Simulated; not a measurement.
Consider W2C (space group P-3m1, No. 164; a = 3.034 Å, c = 4.658 Å; relaxed with 0.1 eV smearing). Axes: x lies along a and z along c of the hexagonal cell.

(Cell as relaxed with PBE-D3(BJ).)

Levels (PAW): PBE-D3(BJ) (420 eV, no spin-orbit coupling); PBEsol-D3(BJ) (420 eV, scalar-relativistic without spin-orbit coupling).

Each level relaxes its own structure.

| base | PBE-D3(BJ) | PBEsol-D3(BJ) |
|---|---|---|
| volume per atom | 12.38 Å³ | 12.08 Å³ |
| lattice parameter a | 3.034 Å | 3.008 Å |
| band gap | zero | zero |

The change: the cell is compressed by 0.88 % along x with no lateral relaxation, atoms relaxed at fixed cell.

| quantity | PBE-D3(BJ) | PBEsol-D3(BJ) |
|---|---|---|
| shortest interatomic distance | 2.111 Å | 2.095 Å |
| pressure (mean of the normal stresses, compression positive) | 2.9 GPa | 3.1 GPa |
| energy relative to the base (free energy F) | +1.6 meV/atom | +1.7 meV/atom |
| band gap | zero | zero |

PBE-D3(BJ)'s shortest interatomic distance lies 0.016 Å above PBEsol-D3(BJ)'s (0.8 %); PBE-D3(BJ)'s pressure lies 0.2 GPa below PBEsol-D3(BJ)'s; the two agree on the band gap. Neither level is exact; PBEsol-D3(BJ) is the comparison here, not a measurement.

The cells carry an imposed strain or load. Stability against distortions was not tested. The final runs are not spin-polarised.
